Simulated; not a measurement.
The reference is WSe$_{2}$ (space group P6_3/mmc, No. 194; layered, stacked along the Cartesian z axis).

```
CELL_PARAMETERS angstrom
      3.23049     0.00000     0.00000
     -1.61525     2.79769     0.00000
      0.00000     0.00000    12.41107
ATOMIC_POSITIONS crystal
  W  0.66667 0.33333 0.75000
  W  0.33333 0.66667 0.25000
  Se 0.66667 0.33333 0.38545
  Se 0.33333 0.66667 0.88545
  Se 0.33333 0.66667 0.61455
  Se 0.66667 0.33333 0.11455
```

Cartesian axes are those of the cell as printed.

The values are results of PBEsol-D3(BJ), spin-orbit coupling left out, not measurements.

One thing is altered: the cell is compressed by 3.00 % along z with no lateral relaxation, atoms relaxed at fixed cell.

Task: Predict the stress tensor and what it implies for the stiffness.

Result: Stress of the strained cell less that of the base (GPa, compression positive):
```
   0.86    0.00    0.00
   0.00    0.86    0.00
   0.00    0.00    4.10
```

Then −Δσ_ii/ε with ε = -0.0300 gives secant stiffness values (nonlinear terms included at this strain): C33 ≈ 137 GPa, C13 ≈ 29 GPa and C23 ≈ 29 GPa.

As a check, the harmonic strain energy −½ V₀ Δσ:ε is 7.2 meV/atom; the computed energy rise is 6.6 meV/atom.

No phonon test of stability was made.
